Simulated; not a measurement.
MnPt3, response to strain

The parent structure is MnPt3 in the Cu3Au type structure (space group Pm-3m, No. 221; a = 3.8735 Å; ferromagnetic; relaxed with 0.1 eV smearing). Axes: x, y, z lie along the cube axes.

Strains are applied to the cell and any free atomic positions relax.

All numbers come from PBEsol (PAW; 420 eV plane waves; no SOC).

Candidates:
(a) uniaxial strain ε_yy = +3.12 %
(b) uniaxial strain ε_zz = +1.03 %
(c) tensor shear ε_xz = +1.33 %
(d) isotropic strain −2.22 %
(e) uniaxial strain ε_xx = −4.72 %

Notes on the quantities. energy relative to the base: free energy F.

Q: Order them by energy relative to the base, highest first.

A: (d) isotropic strain −2.22 % (+55 meV/atom), (e) uniaxial strain ε_xx = −4.72 % (+39 meV/atom), (a) uniaxial strain ε_yy = +3.12 % (+14 meV/atom), (c) tensor shear ε_xz = +1.33 % (+4.2 meV/atom), (b) uniaxial strain ε_zz = +1.03 % (+1.6 meV/atom)

The magnetic state is the one reached from the starting moments; the real material's order can differ, and small cells can't hold many antiferromagnetic ones. Whether these cells are dynamically stable was not tested.
